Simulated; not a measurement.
NiBr2 (R-3m, No. 166) was calculated with PBE (plane waves, PAW).

Numerical settings: plane-wave cutoff 500 eV, spin-polarised start, scalar-relativistic PAW data made under PBE.

Computed at the level's own relaxed cell.

Problem. Estimate the equilibrium volume per atom, equilibrium lattice constant a and c axis length that the calculation returns.

Solution. 
- equilibrium volume per atom: 27.76 Å³/atom
- equilibrium lattice constant a: 3.688 Å
- c axis length: 21.209 Å

Note: the magnetic order was assumed, not searched for or taken from measurement; the cell comes from a level without a dispersion term, which matters for the spacing of layers, chains or molecules; the volume lies 15 % above that of the published cell; the cell has widely spaced layers and the level no dispersion term, so their spacing and the moduli can rest on weak binding.
